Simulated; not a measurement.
**fcc Al (1 1 1) on wurtzite GaN (0 0 1), 1 Sn added to 3 surface sites at each interface (film strained to the substrate, faces as cut)**

A periodic stack without vacuum, fcc Al (1 1 1) on wurtzite GaN (0 0 1), 1 Sn added to 3 surface sites at each interface (film strained to the substrate, faces as cut): substrate slab Ga18N18, film Al16Sn2, surface cells [[-1, 1], [-1, -2]] and [[0, -2], [2, 0]], film strained by -2.5 and -2.5 %, faces Ga/N and Al/Al as cut (like faces can put a slab off its formula).

The start was prepared with a machine-learned potential, and the result is one local minimum, with the in-plane cell held and forces under 0.04 eV/Å; the film can end far from its bulk form.

Method: PBE (plane waves to 420 eV, PAW). No spin–orbit coupling; the runs are not spin-polarised. Its k-point mesh 6×6×1, Fermi–Dirac width 0.05 eV.

- interface area = 26.9 Å²
- period = 29.49 Å
- gaps between the outermost planes at the two interfaces = 0.54 and 1.72 Å
- Al–N contacts across the interfaces within 1.22 times the sum of covalent radii = 6, mean 1.90 Å
- Ga–Sn contacts across the interfaces within 1.22 times the sum of covalent radii = 3, mean 2.81 Å
- N–Sn contacts across the interfaces within 1.22 times the sum of covalent radii = 3, mean 2.26 Å
- estimate of the barrier = withheld, since the two interfaces are unlike

```
CELL_PARAMETERS angstrom
      5.57419     0.00061     0.06464
     -2.78648     4.82640    -0.13114
      1.27297    -2.48372    29.56144
ATOMIC_POSITIONS crystal
  Ga 0.03079 0.24172 0.03530
  Ga 0.43051 0.04860 0.03520
  Ga 0.64723 0.64471 0.03471
  Ga 0.37180 0.37082 0.12557
  Ga 0.70482 0.03688 0.12553
  Ga 0.03839 0.70176 0.12239
  N  0.03753 0.35206 0.10270
  N  0.37473 0.02620 0.10267
  N  0.70091 0.68924 0.10270
  N  0.37388 0.41352 0.19220
  N  0.70711 0.08007 0.19218
  N  0.04053 0.74575 0.19048
  Ga 0.04111 0.42891 0.21346
  Ga 0.37271 0.09200 0.21347
  Ga 0.70970 0.76051 0.21347
  Ga 0.37738 0.48439 0.30229
  Ga 0.71076 0.15104 0.30230
  Ga 0.04411 0.81790 0.30257
  N  0.04336 0.47095 0.28048
  N  0.37617 0.13647 0.28048
  N  0.71068 0.80372 0.28048
  N  0.37957 0.52763 0.36933
  N  0.71299 0.19423 0.36935
  N  0.04641 0.86113 0.36950
  Ga 0.04697 0.54162 0.39131
  Ga 0.38051 0.20862 0.39130
  Ga 0.71354 0.87494 0.39130
  Ga 0.38526 0.59919 0.48034
  Ga 0.71641 0.26754 0.48028
  Ga 0.04798 0.93040 0.48029
  N  0.04951 0.58487 0.45833
  N  0.38224 0.25144 0.45831
  N  0.71583 0.91846 0.45831
  N  0.37069 0.64238 0.54749
  N  0.71844 0.29380 0.54733
  N  0.06679 0.99033 0.54746
  Al 0.38803 0.05295 0.65723
  Al 0.05022 0.38616 0.65690
  Al 0.05237 0.32075 0.56587
  Al 0.38597 0.98763 0.56613
  Al 0.21923 0.26766 0.73193
  Al 0.72262 0.26945 0.73206
  Al 0.21957 0.76573 0.73208
  Al 0.72008 0.76434 0.72617
  Al 0.55784 0.98313 0.80989
  Al 0.05216 0.98360 0.80972
  Al 0.55750 0.48873 0.80971
  Al 0.05571 0.48772 0.81397
  Al 0.88874 0.70788 0.89236
  Al 0.39492 0.70766 0.89297
  Al 0.89052 0.20301 0.89316
  Al 0.39149 0.20384 0.88988
  Sn 0.72011 0.66708 0.58673
  Sn 0.05093 0.60435 0.97639
```
